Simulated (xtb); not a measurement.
xtb 6.7.1, GFN2-xTB: Ta(NH)(NH2)2(NEt2) (CC[N](CC)[Ta](=[NH])([NH2])[NH2]), 24 atoms. The geometry is a generated start, not checked to be a minimum at this level.

```json
{
 "run_flags": "--grad",
 "method": "GFN2-xTB",
 "--acc": "1 (default)",
 "--etemp (K)": "300 (default)",
 "basis_functions": "57",
 "valence_electrons": "56"
}
```

```xyz
24

Ta     0.9119     1.1804    -0.6128
N      1.9575     0.4507    -1.8772
H      2.6868     0.1727    -2.5208
N      1.7860     2.3925     0.7771
H      2.2268     3.2788     0.5489
H      2.2890     2.0266     1.5804
N     -0.4730     2.2497    -1.5969
H     -0.5926     2.3675    -2.5966
H     -1.1679     2.8315    -1.1383
N      0.3304    -0.3520     0.5520
C     -0.7651    -0.1066     1.4675
C     -2.1523    -0.0529     0.8084
C      0.6933    -1.7454     0.3865
C     -0.1651    -2.4987    -0.6397
H     -0.7781    -0.8736     2.2549
H     -0.5845     0.8616     1.9570
H     -2.9030     0.2132     1.5505
H     -2.1614     0.6929     0.0133
H     -2.4191    -1.0140     0.3777
H      1.7313    -1.7610     0.0381
H      0.6473    -2.2683     1.3532
H     -0.2298    -1.9012    -1.5488
H      0.2975    -3.4544    -0.8749
H     -1.1658    -2.6900    -0.2597
```

Charge 0 and multiplicity 1 are set for this test and not shown to be the ground state.

One run each on 1 thread. Values of broydamp tried: 0.02, 0.05, 0.1, 0.2, 0.4 (default), 0.6, 0.8, 1.

### Question
How does the count of SCC iterations change with broydamp, and where is it least?

### Answer
Fewest SCC iterations, within one of each other: 0.2 with 16, 0.4 (default) with 15. The count rises to 23 at 0.02. All converge to one solution.

```csv
broydamp,SCC iterations,end
0.02,23,same solution
0.05,21,same solution
0.1,18,same solution
0.2,16,same solution
0.4 (default),15,same solution
0.6,17,same solution
0.8,17,same solution
1,17,same solution
```
